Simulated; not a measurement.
Spacing of the highest filled and lowest empty level at the zone centre in eight small model glasses of hand-chosen composition and density, fast-quenched (anions pushed apart in CHGNet runs), each at its PBE geometry, by PBE and by r2SCAN (plane waves, PAW). The cells are the first eight to finish that balance their formal charges, show no moments and no lower geometry on charging where those were tested, and have a gap at both levels; defect levels can set the spacings.

```csv
cell,quench by,pressure (GPa),levels at the gap,PBE (eV),"experiment, tabulated (eV)"
Al28O43Zn,CHGNet,1.0,localised at the filled edge,2.95,-
Hf18O37Mg,CHGNet,0.8,localised at the filled edge,3.89,-
Ga24O37Li2,CHGNet,0.1,localised at the filled edge,1.55,-
Si24O51Lu2,CHGNet,-0.7,localised at the filled edge,4.10,-
In12Ga12Zn12O48,CHGNet,0.1,localised at the filled edge,0.76,-
Ga24O41Ta2,CHGNet,0.5,localised at the filled edge,1.85,-
In9Ga9Zn9O39Mo,CHGNet,2.2,localised at the filled edge,1.07,-
Hf18O37Ag2,CHGNet,0.3,localised at the filled edge,2.71,-
```

Task: What does r2SCAN give, and how does it move these values against PBE?

Result: Al28O43Zn 3.52, Hf18O37Mg 4.37, Ga24O37Li2 2.09, Si24O51Lu2 4.69, In12Ga12Zn12O48 1.20, Ga24O41Ta2 2.40, In9Ga9Zn9O39Mo 1.53, Hf18O37Ag2 3.14 eV. It raises them by +0.43 to +0.59 eV, +0.51 eV on average. A straight line through the eight gives r2SCAN = 1.02 × PBE +0.46 eV, with a scatter of 0.05 eV.
